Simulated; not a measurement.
Take MgS in the rock salt structure (space group Fm-3m, No. 225; a = 5.2031 Å) as the base.

The other end (x = 1) is BeS in the rock salt structure (space group Fm-3m, No. 225; a hypothetical phase, not in the database extracts checked): 12.44 Å³/atom, gap 1.33 eV; this end may not be an ambient phase.

Calculations: plane-wave PAW DFT at the r2SCAN level (unnamed code 500 eV), no spin-orbit coupling.

Before the change:

```
Property                        Result
-----------------------------  -------
Band gap                       3.46 eV
Shortest interatomic distance  2.602 Å
```

One thing is altered: a fraction x = 0.75 of the Mg sites is given to Be, ordered in a cell of 8 atoms (starting symmetry Pmmm), with cell and atoms relaxed; the relaxed cell is still Pmmm. It is a hypothetical cell derived from rock salt: BeS itself prefers the fourfold-coordinated zinc blende structure, and a relaxation from symmetric sites need not find a lower structure of less symmetry.

Tabulated Pauling electronegativity and covalent radius: Mg 1.31, 1.41 Å; Be 1.57, 0.96 Å.

Starting cell:

```
MgBe3S4
1.0
    0.00000    -2.39469    -2.39469
   -4.78939     0.00000     0.00000
    0.00000     4.78939    -4.78939
S Be Mg
4 3 1
Direct
  0.00000   0.00000   0.00000
  0.50000   0.50000   0.75000
  0.00000   0.00000   0.50000
  0.50000   0.50000   0.25000
  0.00000   0.50000   0.00000
  0.50000   0.00000   0.75000
  0.00000   0.50000   0.50000
  0.50000   0.00000   0.25000
```

**Question.** Estimate the effect on the band gap.

**Answer.** The band gap drops by 2.41 eV (3.46 eV → 1.05 eV).

**Question.** What happens to the gap character?

**Answer.** The gap character (in this cell's own zone, which can be folded) is indirect, Z → X.

**Question.** How does this affect the shortest interatomic distance?

**Answer.** The shortest interatomic distance decreases by 0.3353 Å to 2.266 Å.

These are small ordered cells, not random alloys; other orderings at the same x differ. No phonon test of stability was made. Labels are those of the standard path for the cell's own space group.
